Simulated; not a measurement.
Starting structure for OH on the 1x1 (110) surface of bcc W, one in a 2x2 cell, started at the site 'bridge W-W (span 2.8 Å)'.

```xyz
18
Lattice="5.5154 0.0000 0.0000 -1.8385 5.1999 0.0000 0.0000 0.0000 26.0000" Properties=species:S:1:pos:R:3 pbc="T T T"
W      0.9192     1.3000     9.6951
W      0.0000     3.8999     9.6951
W      3.6769     1.3000     9.6951
W      2.7577     3.8999     9.6951
W      0.0000     0.0000    11.8698
W     -0.9192     2.6000    11.8698
W      2.7577     0.0000    11.8698
W      1.8385     2.6000    11.8698
W      0.9192     1.3000    14.1302
W      0.0000     3.8999    14.1302
W      3.6769     1.3000    14.1302
W      2.7577     3.8999    14.1302
W      0.0000     0.0000    16.3049
W     -0.9192     2.6000    16.3049
W      2.7577     0.0000    16.3049
W      1.8385     2.6000    16.3049
O     -0.4596     1.3000    18.1649
H      0.0904     1.3000    18.9649
```

Level of theory: PBE (plane waves to 420 eV, PAW).

Model: 18-atom slab, 6.6 Å thick at the start under the adsorbate (thin: gaps and levels are the slab's own), 6x6x1 mesh, Fermi-Dirac 0.1 eV, dipole correction, 8 atoms held, the rest relaxed; no symmetry held; no spin, no spin-orbit, no U, no dispersion correction. Held atoms (counted from 1): 1, 2, 3, 4, 5, 6, 7, 8.

Q: Which atoms move most when this structure relaxes, how far, and what energy is gained?

A: the energy falls by 0.47 eV. At the end it is bonded to 2 W. In PBE it is, or lies within 0.03 eV of, the lowest of the starts that converged. Moves over a fifth of the largest (Å, atoms counted from 1):

```
atom     Δx     Δy     Δz
----  -----  -----  -----
H18    0.23   0.19  -0.43
O17   -0.03  -0.01  -0.14
```

Path of the relaxation:

```csv
step,E − E_final (eV),largest force component (eV/Å)
1,0.474,1.606
2,0.151,0.869
3,0.025,0.540
4,0.003,0.190
5,0.000,0.060
6,0.000,0.017
```
